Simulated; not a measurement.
Bond-angle distributions (per cent of the angles at each element, bins of 10°) of a relaxed model of amorphous titania (Ti₂₀O₃₉) at 3.39 g/cm³. Computed with PBE, scalar-relativistic without spin-orbit coupling (plane waves to 420 eV, PAW). The usual formal charges leave 2 electrons over, so the level spacing at the Fermi energy parts defect or band states and needn't be the band gap.

The cell was made by melting and quenching with the CHGNet potential and then relaxed with DFT. O atoms were pushed apart under 1.9 Å during the dynamics, to hinder bonds among them. The hot cell started wider than the set density and was brought back towards it in steps. It is the lowest in DFT energy of 8 quenches. It is a model cell: composition and starting density were chosen by hand, and all elements were melted together. No dispersion term was used. A short ab initio anneal came between quench and relaxation. Its density started from a set value of 3.43 and ended at 3.39 g/cm³. The simulated quench (nominally 120 K/ps over its main leg) is rapid and tends to freeze in more defects than a deposited or slowly cooled glass has. One small periodic cell is one sample of the glass; other quenches scatter about these values. Volume and shape were free in the relaxation. On a 2×2×2 Γ-centred mesh force components of up to 0.17 eV/Å stay, since the relaxation ran on the zone centre alone.

Cut-offs for bonds: Ti-Ti 3.12 Å, Ti-O 2.46 Å, O-O 1.58 Å. Two cations that share two anions don't count as bonded, nor two that share one unless they lie closer than Ti-Ti 3.04 Å.

```json
[
 {"angle (°)": "50-60", "at Ti": "0", "at O": "0"},
 {"angle (°)": "60-70", "at Ti": "1", "at O": "0"},
 {"angle (°)": "70-80", "at Ti": "12", "at O": "0"},
 {"angle (°)": "80-90", "at Ti": "18", "at O": "4"},
 {"angle (°)": "90-100", "at Ti": "21", "at O": "23"},
 {"angle (°)": "100-110", "at Ti": "14", "at O": "14"},
 {"angle (°)": "110-120", "at Ti": "11", "at O": "8"},
 {"angle (°)": "120-130", "at Ti": "6", "at O": "16"},
 {"angle (°)": "130-140", "at Ti": "5", "at O": "15"},
 {"angle (°)": "140-150", "at Ti": "3", "at O": "10"},
 {"angle (°)": "150-160", "at Ti": "4", "at O": "5"},
 {"angle (°)": "160-170", "at Ti": "5", "at O": "4"},
 {"angle (°)": "170-180", "at Ti": "0", "at O": "0"}
]
```

They go with these counts of neighbours within the cut-offs, cation contacts included: Ti mean 5.2, most often 5; O mean 2.6, most often 3.
